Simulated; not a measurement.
A structure of (CdS)6/(CdSe)6 zinc blende (001) superlattice on CdS -1.0% (CdS and CdSe held in this type, which need not be the stable form) off equilibrium:

```yaml
crystal:
  lattice:
    - [4.14831, 0.00000, 0.00000]
    - [0.00000, 4.14831, 0.00000]
    - [0.00000, 0.00000, 37.17414]
  atoms:
    - { symbol: Cd, position: [0.00000, 0.00000, 0.00000] }
    - { symbol: S, position: [0.50000, 0.00000, 0.04013] }
    - { symbol: Cd, position: [0.50000, 0.50000, 0.08025] }
    - { symbol: S, position: [0.00000, 0.50000, 0.12038] }
    - { symbol: Cd, position: [0.00000, 0.00000, 0.16051] }
    - { symbol: S, position: [0.50000, 0.00000, 0.20064] }
    - { symbol: Cd, position: [0.50000, 0.50000, 0.24076] }
    - { symbol: S, position: [0.00000, 0.50000, 0.28089] }
    - { symbol: Cd, position: [0.00000, 0.00000, 0.32102] }
    - { symbol: S, position: [0.50000, 0.00000, 0.36114] }
    - { symbol: Cd, position: [0.50000, 0.50000, 0.40127] }
    - { symbol: S, position: [0.00000, 0.50000, 0.44140] }
    - { symbol: Cd, position: [0.00000, 0.00000, 0.48153] }
    - { symbol: Se, position: [0.50000, 0.00000, 0.52473] }
    - { symbol: Cd, position: [0.50000, 0.50000, 0.56794] }
    - { symbol: Se, position: [0.00000, 0.50000, 0.61114] }
    - { symbol: Cd, position: [0.00000, 0.00000, 0.65435] }
    - { symbol: Se, position: [0.50000, 0.00000, 0.69756] }
    - { symbol: Cd, position: [0.50000, 0.50000, 0.74076] }
    - { symbol: Se, position: [0.00000, 0.50000, 0.78397] }
    - { symbol: Cd, position: [0.00000, 0.00000, 0.82718] }
    - { symbol: Se, position: [0.50000, 0.00000, 0.87038] }
    - { symbol: Cd, position: [0.50000, 0.50000, 0.91359] }
    - { symbol: Se, position: [0.00000, 0.50000, 0.95679] }
```

All values below come from PBE (plane waves to 420 eV, PAW). No spin–orbit coupling. Its k-point mesh 6×6×1, Fermi–Dirac width 0.01 eV.

Question: What forces act on the atoms (eV/Å, in the order given), and what is the pressure?

Answer: 
```csv
atom,Fx,Fy,Fz
Cd1,0.000,0.000,0.160
S2,0.000,0.000,0.023
Cd3,0.000,0.000,0.010
S4,0.000,0.000,0.000
Cd5,0.000,0.000,0.000
S6,0.000,0.000,0.000
Cd7,0.000,0.000,0.000
S8,0.000,0.000,0.000
Cd9,0.000,0.000,0.000
S10,0.000,0.000,0.000
Cd11,0.000,0.000,-0.010
S12,0.000,0.000,-0.023
Cd13,0.000,0.000,-0.160
Se14,0.000,0.000,-0.016
Cd15,0.000,0.000,-0.011
Se16,0.000,0.000,0.000
Cd17,0.000,0.000,0.000
Se18,0.000,0.000,0.000
Cd19,0.000,0.000,0.000
Se20,0.000,0.000,0.000
Cd21,0.000,0.000,0.000
Se22,0.000,0.000,0.000
Cd23,0.000,0.000,0.011
Se24,0.000,0.000,0.016
```

Pressure: 2.26 GPa.
